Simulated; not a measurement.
Starting structure for Br on the 1x1 (110) surface of bcc Mo, one in a 1x1 cell, started at the site 'bridge Mo-Mo (span 2.7 Å)'.

```
CELL_PARAMETERS angstrom
      2.73735     0.00000     0.00000
     -0.91245     2.58080     0.00000
      0.00000     0.00000    26.00000
ATOMIC_POSITIONS crystal
  Mo 0.50000 0.50000 0.37429
  Mo 0.00000 0.00000 0.45665
  Mo 0.50000 0.50000 0.54335
  Mo 0.00000 0.00000 0.62571
  Br 0.00000 0.50000 0.72033
```

The numbers are results of PBE (plane waves to 420 eV, PAW), not measurements.

Slab: 5 atoms, 6.5 Å thick at the start under the adsorbate (thin: gaps and levels are the slab's own); k 12x12x1, smearing 0.1 eV, dipole-corrected; 2 atoms held, the rest relaxed; start symmetry kept, larger cells not searched; no spin, no spin-orbit, no U, no dispersion correction. Held atoms (counted from 1): 1, 2.

Question: Which atoms move most when this structure relaxes, how far, and what energy is gained?

Answer: the energy falls by 0.051 eV. At the end it is bonded to 2 Mo. In PBE this state lies 0.10 eV over the lowest of the starts that converged ('top Mo'). Moves over a fifth of the largest (Å, atoms counted from 1):

| atom | Δx | Δy | Δz |
|---|---|---|---|
| Br5 | 0.00 | 0.00 | -0.17 |

Path of the relaxation:

```csv
step,E − E_final (eV),largest force component (eV/Å)
1,0.051,0.468
2,0.000,0.075
4,0.000,0.002
```
